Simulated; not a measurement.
```
CELL_PARAMETERS angstrom
      4.67866     0.00000     0.00000
     -2.33933     4.05184     0.00000
      0.00000     0.00000    30.59105
ATOMIC_POSITIONS crystal
  Cd 0.00000 0.00000 0.99999
  Te 0.00000 0.00000 0.09386
  Cd 0.66667 0.33333 0.12512
  Te 0.66667 0.33333 0.21877
  Cd 0.33333 0.66667 0.25002
  Te 0.33333 0.66667 0.34370
  Cd 0.00000 0.00000 0.37494
  Te 0.00000 0.00000 0.46861
  Cd 0.66667 0.33333 0.49999
  Te 0.66667 0.33333 0.59386
  Cd 0.00000 0.00000 0.62512
  Te 0.00000 0.00000 0.71877
  Cd 0.33333 0.66667 0.75002
  Te 0.33333 0.66667 0.84370
  Cd 0.66667 0.33333 0.87494
  Te 0.66667 0.33333 0.96861
```

Calculation: PBE (plane waves to 420 eV, PAW). Scalar-relativistic, without spin–orbit coupling; with elements this heavy it can move edges by tenths of an eV. Its k-point mesh 9×9×2, Fermi–Dirac width 0.01 eV.

Q: Which polytype is this, and how does it compare with the cubic form?

A: CdTe 8H (hccchccc), stacking ACBACABC, hexagonality 25 %, space group P6_3mc (a stacking that need not occur in nature); +0.9 meV/atom against 3C, layer spacing over a = 0.8173 (ideal 0.8165).
